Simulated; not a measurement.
**MoSi2: response to strain**

Take MoSi$_{2}$ (space group I4/mmm, No. 139; a = 3.217 Å, c = 7.873 Å) as the base. Axes: x, y, z lie along a, b, c of the conventional cell.

Strains are applied to the cell and any free atomic positions relax; under biaxial strain the out-of-plane vector relaxes too; under stress the whole cell relaxes.

The values are results of PBE, no SOC, not measurements.

Notes on the quantities. pressure: mean of the normal stresses, compression positive; energy relative to the base: free energy F.

| variant | pressure | volume per atom | energy relative to the base | space group |
|---|---|---|---|---|
| base | 0.0 GPa | 13.58 Å³ | 0 meV/atom | I4/mmm (No. 139) |
| biaxial strain −3.56 %, plane normal [001], relaxed out of plane | 12.8 GPa | 12.82 Å³ | +55 meV/atom | I4/mmm (No. 139) |
| biaxial strain −2.29 %, plane normal [001], relaxed out of plane | 7.9 GPa | 13.08 Å³ | +22 meV/atom | I4/mmm (No. 139) |
| isotropic strain +5.74 % | -23.3 GPa | 16.05 Å³ | +0.211 eV/atom | I4/mmm (No. 139) |
| uniaxial strain ε_xx = −4.31 % | 9.7 GPa | 12.99 Å³ | +33 meV/atom | Immm (No. 71) |
| uniaxial strain ε_yy = −2.47 % | 5.2 GPa | 13.24 Å³ | +11 meV/atom | Immm (No. 71) |
| tensor shear ε_xy = −0.96 % | 0.1 GPa | 13.58 Å³ | +2.9 meV/atom | Fmmm (No. 69) |
| tensor shear ε_xz = +0.44 % | 0.0 GPa | 13.58 Å³ | +0.6 meV/atom | C2/m (No. 12) |
| uniaxial stress, 1 GPa compression along x | – | 13.56 Å³ | +0.1 meV/atom | Immm (No. 71) |
| tensor shear ε_yz = −0.32 % | 0.0 GPa | 13.58 Å³ | ? | C2/m (No. 12) |

Problem. Complete the table.

Solution. 
- tensor shear ε_yz = −0.32 %, energy relative to the base: +0.3 meV/atom

Without a gap, meshes like the base's 20×20×20 leave anisotropic stresses uncertain by several tenths of a GPa, and small strain energies with them. Beyond what the load breaks, stability against distortions was not tested. The final runs are not spin-polarised.
